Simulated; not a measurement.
Base system: Li2Se in the anti-fluorite structure (space group Fm-3m, No. 225; a = 5.945 Å). Axes: x, y, z lie along the cube axes.

Level of theory: PBEsol/PAW, scalar-relativistic without spin-orbit coupling.

Strains are applied to the cell and any free atomic positions relax.

One change was made to it. Results:

```csv
quantity,base,after
smallest direct gap,3.36 eV,3.30 eV
"valence-band top at Γ (three highest levels, from the VBM)","0.00, 0.00, 0.00 eV","0.00, -0.05, -0.10 eV"
band gap,2.82 eV,2.76 eV
```

Problem. Which of these changes matches the shifts?
A) tensor shear ε_xy = +1.14 %
B) tensor shear ε_xy = +0.29 %
C) tensor shear ε_xy = +2.00 %

Solution. A, tensor shear ε_xy = +1.14 %. For comparison, the band gap in the other runs: tensor shear ε_xy = +2.00 % gives 2.72 eV; tensor shear ε_xy = +0.29 % gives 2.80 eV.

Whether these cells are dynamically stable was not tested.
